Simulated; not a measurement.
Start from Cu3N (space group Pm-3m, No. 221; a = 3.827 Å).

Structures relaxed with Kohn–Sham DFT with the PBE functional, run with PAW and 420 eV plane waves, no spin-orbit coupling.

Base:

Simulated powder pattern, Co Kα, λ = 1.79026 Å (kinematic, ideal powder, no thermal factors, no anomalous dispersion; the 8 strongest lines at most, above 2 %, up to 2θ = 90°):

```json
[
 {"2θ (°)": "27.05", "I/Imax (%)": "65", "hkl": "(100)"},
 {"2θ (°)": "38.63", "I/Imax (%)": "22", "hkl": "(110)"},
 {"2θ (°)": "47.80", "I/Imax (%)": "100", "hkl": "(111)"},
 {"2θ (°)": "55.78", "I/Imax (%)": "60", "hkl": "(200)"},
 {"2θ (°)": "63.07", "I/Imax (%)": "22", "hkl": "(210)"},
 {"2θ (°)": "69.91", "I/Imax (%)": "8.3", "hkl": "(211)"},
 {"2θ (°)": "82.84", "I/Imax (%)": "36", "hkl": "(220)"},
 {"2θ (°)": "89.13", "I/Imax (%)": "10", "hkl": "(221)"}
]
```

After one change:

Simulated powder pattern, Co Kα, λ = 1.79026 Å (kinematic, ideal powder, no thermal factors, no anomalous dispersion; the 8 strongest lines at most, above 2 %, up to 2θ = 90°):

```csv
2θ (°),I/Imax (%)
27.11,65
38.71,22
47.90,100
55.91,60
63.21,22
70.07,8.3
83.04,36
89.35,10
```

### Question
What was done to the base?
A. pressure −2 GPa
B. pressure 10 GPa
C. pressure 7.5 GPa
D. pressure 0.7 GPa

### Answer
D, pressure 0.7 GPa. Its volume per atom is 13.93 Å³ against 14.01 Å³, and its space group is Pm-3m (No. 221).

The mesh was chosen for an insulator and is coarse for the gapless case. Load acts through the strain it causes; cell and atoms are relaxed under it. Whether these cells are dynamically stable was not tested. No other phases were tried under pressure. All final runs are without spin polarisation.
